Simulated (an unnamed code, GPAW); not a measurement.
A GPAW input for a self-consistent single point of CaO (Cm, 2 atoms in the cell) (DFT PBE, plane waves, GPAW PAW datasets PBE (gpaw-data 1.0.1)):

```python
from ase import Atoms
from ase.units import GPa
from gpaw import GPAW

atoms = Atoms(['Ca', 'O'],
              cell=[[0.000000, 2.354282, 2.354282],
                    [2.354282, 0.000000, 2.354282],
                    [2.354282, 2.354282, 0.000000]],
              positions=[[-0.000301, 0.000038, 0.012421],
                         [2.354583, 2.354244, 2.341861]],
              pbc=True)

calc = GPAW(mode={'name': 'pw', 'ecut': 900},
            xc='PBE',
            kpts={'size': (12, 12, 12), 'gamma': True},
            occupations={'name': 'fermi-dirac', 'width': 0.02},
            nbands=-6,
            convergence={'density': 1e-05, 'bands': -4},
            symmetry={'symmorphic': False, 'tolerance': 0.0005},
            maxiter=150)

atoms.calc = calc

energy = atoms.get_potential_energy()
print('Energy (eV):', round(energy, 6))
forces = atoms.get_forces()
print('Forces (eV/Ang):')
print(forces.round(5))
stress = atoms.get_stress()
print('Stress (GPa, Voigt):', (stress / GPa).round(4))
```

**Question.** Give the unnamed-code input for the same structure, mesh, smearing and functional.

**Answer.** One input that does it (others would too):

Unnamed-code input:
```yaml
crystal:
  lattice:
    - [0.00000000, 2.35428200, 2.35428200]
    - [2.35428200, 0.00000000, 2.35428200]
    - [2.35428200, 2.35428200, 0.00000000]
  atoms:
    - { symbol: Ca, position: [0.00271000, 0.00256600, -0.00269400] }
    - { symbol: O, position: [0.49729000, 0.49743400, 0.50269400] }
basis:
  ecutwfc: 420.0 eV
kpoints:
  mp_grid: { grid: [12, 12, 12] }
hamiltonian:
  xc: pbe
  pseudopotentials: { paw: { folder: ./paw }, kind: paw }
scf:
  occupations: { method: fermi_dirac, width: 0.02 eV }
output:
  forces: true
  eigenvalues: true
  stress: true
```

Basis, cutoffs, solver keys and any potentials are the target program's own. This input uses DFT, PBE, plane waves, PAW files.

The starting cell comes from a database of computed structures (which also holds hypothetical and non-ambient phases and stackings), without a prior relaxation at this level. Its lattice was rescaled by a random factor within 2.5 % of one. For this run, on top of that: atoms moved at random.
